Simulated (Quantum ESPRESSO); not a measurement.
Output of a Quantum ESPRESSO run (abridged):

```
     file Fe.pz-n-kjpaw_psl.1.0.0.UPF: wavefunction(s)  4S 4P 3D renormalized
     file Si.pz-n-kjpaw_psl.1.0.0.UPF: wavefunction(s)  3S 3P renormalized
     Message from routine setup:
     using ibrav=0 with symmetry is DISCOURAGED, use correct ibrav instead
     G-vector sticks info
     --------------------
     sticks:   dense  smooth     PW     G-vecs:    dense   smooth      PW
     Sum        1561    1039    351                21509    11635    2275

     bravais-lattice index     =            0
     lattice parameter (alat)  =       9.0618  a.u.
     unit-cell volume          =     211.8130 (a.u.)^3
     number of atoms/cell      =            3
     number of atomic types    =            2
     number of electrons       =        20.00
     number of Kohn-Sham states=           14
     kinetic-energy cutoff     =      55.0000  Ry
     charge density cutoff     =     330.0000  Ry
     scf convergence threshold =      1.0E-09
     mixing beta               =       0.4000
     number of iterations used =            8  plain     mixing
     Exchange-correlation= SLA  PZ   NOGX NOGC
                           (   1   1   0   0   0   0   0)

     crystal axes: (cart. coord. in units of alat)
               a(1) = (  -0.278221   0.278221   0.919340 )
               a(2) = (   0.278221  -0.278221   0.919340 )
               a(3) = (   0.278221   0.278221  -0.919340 )

     reciprocal axes: (cart. coord. in units 2 pi/alat)
               b(1) = (  0.000000  1.797134  0.543868 )
               b(2) = (  1.797134  0.000000  0.543868 )
               b(3) = (  1.797134  1.797134  0.000000 )

     ./Fe.pz-n-kjpaw_psl.1.0.0.UPF
     Pseudo is Projector augmented-wave + core cor, Zval =  8.0
     Shape of augmentation charge: PSQ
     Using radial grid of 1191 points,  6 beta functions with:
     Q(r) pseudized with 0 coefficients

     ./Si.pz-n-kjpaw_psl.1.0.0.UPF
   [... lines left out ...]

   Cartesian axes

     site n.     atom                  positions (alat units)
         1        Fe     tau(   1) = (   0.0000000   0.0000000   0.6244711  )
         2        Fe     tau(   2) = (   0.0000000   0.0000000   1.2142094  )
         3        Si     tau(   3) = (   0.0000000   0.0000000   0.0000000  )

   Crystallographic axes

     site n.     atom                  positions (cryst. coord.)
         1        Fe     tau(   1) = (  0.3396300  0.3396300  0.0000000  )
         2        Fe     tau(   2) = (  0.6603700  0.6603700  0.0000000  )
         3        Si     tau(   3) = (  0.0000000  0.0000000  0.0000000  )

     number of k points=    75  Fermi-Dirac smearing, width (Ry)=  0.0100
                       cart. coord. in units 2pi/alat
        k(    1) = (   0.0000000   0.0000000   0.0000000), wk =   0.0013717
        k(    2) = (   0.1996816   0.1996816   0.0000000), wk =   0.0054870
        k(    3) = (   0.3993632   0.3993632   0.0000000), wk =   0.0054870
   [... 72 lines left out ...]

     Dense  grid:    21509 G-vectors     FFT dimensions: (  54,  54,  54)

     Smooth grid:    11635 G-vectors     FFT dimensions: (  45,  45,  45)

     Initial potential from superposition of free atoms

     starting charge      19.9987, renormalised to      20.0000
     Self-consistent Calculation

     iteration #  1     ecut=    55.00 Ry     beta= 0.40
     Davidson diagonalization with overlap

---- Real-time Memory Report at c_bands before calling an iterative solver
           128 MiB given to the printing process from OS
            86 MiB allocation reported by mallinfo(arena+hblkhd)
------------------
     ethr =  1.00E-02,  avg # of iterations =  2.3

     Threshold (ethr) on eigenvalues was too large:
     Diagonalizing with lowered threshold

     Davidson diagonalization with overlap

---- Real-time Memory Report at c_bands before calling an iterative solver
           180 MiB given to the printing process from OS
            92 MiB allocation reported by mallinfo(arena+hblkhd)
------------------
     ethr =  6.43E-04,  avg # of iterations =  4.2

     total energy              =    -319.17214991 Ry
     estimated scf accuracy    <       0.19324244 Ry

     total magnetization       =     3.79 Bohr mag/cell
     absolute magnetization    =     3.97 Bohr mag/cell

   [... lines left out ...]
           194 MiB given to the printing process from OS
           106 MiB allocation reported by mallinfo(arena+hblkhd)
------------------
     ethr =  2.12E-11,  avg # of iterations =  2.6

     total energy              =    -319.27328070 Ry
     estimated scf accuracy    <          1.4E-09 Ry

     total magnetization       =     1.68 Bohr mag/cell
     absolute magnetization    =     1.83 Bohr mag/cell

     iteration # 15     ecut=    55.00 Ry     beta= 0.40
     Davidson diagonalization with overlap

---- Real-time Memory Report at c_bands before calling an iterative solver
           194 MiB given to the printing process from OS
           106 MiB allocation reported by mallinfo(arena+hblkhd)
------------------
     ethr =  7.13E-12,  avg # of iterations =  1.7

     Magnetic moment per site  (integrated on atomic sphere of radius R)
     atom   1 (R=0.203)  charge=  6.3882  magn=  0.8641
     atom   2 (R=0.203)  charge=  6.3882  magn=  0.8641
     atom   3 (R=0.203)  charge=  1.9706  magn= -0.0295
     End of self-consistent calculation

 ------ SPIN UP ------------

          k = 0.0000 0.0000 0.0000 (  1443 PWs)   bands (ev):

     1.4599   8.2333  10.3244  10.8535  12.0033  12.9964  12.9964  13.3681
    13.3681  13.5908  14.2112  14.5029  14.6861  22.1484

     occupation numbers
     1.0000   1.0000   1.0000   1.0000   1.0000   1.0000   1.0000   0.9999
     0.9999   0.9994   0.9431   0.6599   0.3354   0.0000

          k = 0.1997 0.1997 0.0000 (  1459 PWs)   bands (ev):

     1.9583   8.6407  10.5357  11.0220  11.5549  12.5395  12.8626  12.8720
    13.4734  13.5655  14.2099  15.1012  15.1365  19.8781

     occupation numbers
     1.0000   1.0000   1.0000   1.0000   1.0000   1.0000   1.0000   1.0000
     0.9997   0.9995   0.9436   0.0233   0.0181   0.0000

   [... 73 blocks of this kind left out ...]

 ------ SPIN DOWN ----------

          k = 0.0000 0.0000 0.0000 (  1443 PWs)   bands (ev):

     1.4898   8.4772  10.5569  11.4245  12.5913  13.6980  13.6980  13.9838
    13.9838  14.4116  14.9584  15.3647  15.3697  22.3339

     occupation numbers
     1.0000   1.0000   1.0000   1.0000   1.0000   0.9986   0.9986   0.9888
     0.9888   0.7916   0.0638   0.0034   0.0033   0.0000

          k = 0.1997 0.1997 0.0000 (  1459 PWs)   bands (ev):

     1.9885   8.8931  10.7911  11.5868  12.0314  13.1642  13.5545  13.5786
    14.2381  14.2776  15.0378  15.7926  15.8188  20.1867

     occupation numbers
     1.0000   1.0000   1.0000   1.0000   1.0000   1.0000   0.9995   0.9994
     0.9315   0.9105   0.0366   0.0001   0.0001   0.0000

   [... 73 blocks of this kind left out ...]

     the Fermi energy is    14.5930 ev

!    total energy              =    -319.27328070 Ry
     estimated scf accuracy    <          1.4E-10 Ry
     smearing contrib. (-TS)   =      -0.01501212 Ry
     internal energy E=F+TS    =    -319.25826858 Ry

     The total energy is F=E-TS. E is the sum of the following terms:
     one-electron contribution =      12.58972197 Ry
     hartree contribution      =      19.54625524 Ry
     xc contribution           =     -67.02128283 Ry
     ewald contribution        =     -96.98086830 Ry
     one-center paw contrib.   =    -187.39209465 Ry
      -> PAW hartree energy AE =      97.82903718 Ry
      -> PAW hartree energy PS =     -97.68423794 Ry
      -> PAW xc energy AE      =    -253.91789633 Ry
      -> PAW xc energy PS      =      66.38100245 Ry
      -> total E_H with PAW    =      19.69105448 Ry
      -> total E_XC with PAW   =    -254.55817672 Ry

     total magnetization       =     1.68 Bohr mag/cell
     absolute magnetization    =     1.83 Bohr mag/cell

     convergence has been achieved in  15 iterations

     Forces acting on atoms (cartesian axes, Ry/au):

     atom    1 type  1   force =     0.00000000    0.00000000    0.00204674
     atom    2 type  1   force =     0.00000000    0.00000000   -0.00204674
     atom    3 type  2   force =     0.00000000    0.00000000    0.00000000

     Total force =     0.002895     Total SCF correction =     0.000033

          total   stress  (Ry/bohr**3)                   (kbar)     P=      -94.21
  -0.00059035  -0.00000000  -0.00000000          -86.84       -0.00       -0.00
   0.00000000  -0.00059035   0.00000000            0.00      -86.84        0.00
  -0.00000000  -0.00000000  -0.00074051           -0.00       -0.00     -108.93

   JOB DONE.
```

Reconstruct the input of this run.

Other spellings and defaults could give the same log, and not every line can be read from it. The input that was run (DFT, LDA (PZ), plane waves, PSlibrary PAW (LDA) pseudopotentials):

```fortran
&control
   calculation = 'scf'
   prefix = 'pwscf'
   outdir = './tmp'
   pseudo_dir = './'
   verbosity = 'high'
   tprnfor = .true.
   tstress = .true.
/
&system
   ibrav = 0
   nat = 3
   ntyp = 2
   ecutwfc = 55
   ecutrho = 330
   occupations = 'smearing'
   smearing = 'fd'
   degauss = 0.0099958
   nspin = 2
   starting_magnetization(1) = 0.500
/
&electrons
   conv_thr = 1.0d-9
   mixing_beta = 0.4
/
ATOMIC_SPECIES
Fe    55.8450  Fe.pz-n-kjpaw_psl.1.0.0.UPF
Si    28.0850  Si.pz-n-kjpaw_psl.1.0.0.UPF
ATOMIC_POSITIONS angstrom
Fe    0.000000000    0.000000000    2.994510917
Fe    0.000000000    0.000000000    5.822469083
Si    0.000000000    0.000000000    0.000000000
K_POINTS automatic
9 9 9  0 0 0
CELL_PARAMETERS bohr
  -2.521168660     2.521168660     8.330838723
   2.521168660    -2.521168660     8.330838723
   2.521168660     2.521168660    -8.330838723
```

The starting cell comes from a database of computed structures (which also holds hypothetical and non-ambient phases and stackings), without a prior relaxation at this level. Its lattice was rescaled by a random factor within 2.5 % of one. The moments shrank to a small part of their start, a low-spin state that need not be the lowest. With a pressure of about -9 GPa the cell is away from its equilibrium volume at this level.
